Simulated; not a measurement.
## SiC, response to strain

Base system: SiC in the wurtzite structure (space group P6_3mc, No. 186).

```yaml
crystal:
  lattice:
    - [3.07595, 0.00000, 0.00000]
    - [-1.53798, 2.66385, 0.00000]
    - [0.00000, 0.00000, 5.04778]
  atoms:
    - { symbol: Si, position: [0.33333, 0.66667, 0.99959] }
    - { symbol: Si, position: [0.66667, 0.33333, 0.49959] }
    - { symbol: C, position: [0.33333, 0.66667, 0.37541] }
    - { symbol: C, position: [0.66667, 0.33333, 0.87541] }
```

Cartesian axes are those of the cell as printed.

Strains are applied to the cell and any free atomic positions relax.

Calculations: PBEsol/PAW, no spin-orbit coupling.

Candidates:
(a) tensor shear ε_xz = +0.67 %
(b) tensor shear ε_xz = +1.00 %
(c) tensor shear ε_xz = +1.67 %
(d) tensor shear ε_xz = +1.33 %
(e) tensor shear ε_xz = +2.00 %

Notes on the quantities. energy relative to the base: free energy F.

Question: Order them by energy relative to the base, lowest first.

Answer: (a) tensor shear ε_xz = +0.67 % (+0.9 meV/atom), (b) tensor shear ε_xz = +1.00 % (+1.9 meV/atom), (d) tensor shear ε_xz = +1.33 % (+3.4 meV/atom), (c) tensor shear ε_xz = +1.67 % (+5.4 meV/atom), (e) tensor shear ε_xz = +2.00 % (+7.7 meV/atom)

Whether these cells are dynamically stable was not tested.
